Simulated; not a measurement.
Surface energy of the (320) surface of beta tin in its 1x1 cell, outermost plane spacing 0.82 Å in the ideal cut, worked from total energies, which count from the potentials' own zero.

All values below come from LDA, at the PBE geometry (plane waves to 420 eV, PAW).

Set-up: 26 atoms, 9.9 Å thick at the start (thin: gaps and levels are the slab's own); mesh 12x2x1; 0.1 eV smearing; dipole correction on; single point; on the structure that PBE left under its start's symmetry; no spin, no spin-orbit, no U.

| quantity | value |
|---|---|
| slab, Sn26 | -152861.8949 eV |
| bulk cell, Sn2, on the slab's in-plane mesh | -11759.0086 eV |
| area of one face | 69.037 Å² |

Problem. What surface energy follows, as the mean over the slab's two faces?

Solution. the slab holds N = 13 bulk cells, so E(slab) − N·E(bulk) = 5.217 eV. Divided by 2A = 138.07 Å² this is 37.8 meV/Å², and with 1 eV/Å² = 16.02 J/m², γ = 0.61 J/m².
